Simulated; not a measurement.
Bader charge (e) of the atoms of the slab's upper half, from the top down, for a constructed model of the (100) surface of fcc Cu, c(2x2) surface alloy, Sn on one Cu site of the top plane (bottom of the slab: a bare face, its two planes held).

These are PBE (plane waves to 420 eV, PAW) values and carry that method's errors.

Model: 12-atom slab, 9.1 Å thick at the start (thin: gaps and levels are the slab's own), 10x10x1 mesh, Fermi-Dirac 0.1 eV, dipole correction, 4 atoms held, the rest relaxed; held to the start's symmetry, so lower structures may exist; no spin, no spin-orbit, no U. It is one candidate, not shown to be the stable structure of the face.

**Question.** The atoms and their depths (Å) are Sn11 0.00, Cu12 0.74, Cu9 2.49, Cu10 2.49, Cu7 4.30, Cu8 4.31. Give the Bader charge (e) of each.

**Answer.** Sn11 0.30, Cu12 -0.24, Cu9 -0.03, Cu10 -0.03, Cu7 -0.01, Cu8 0.00.
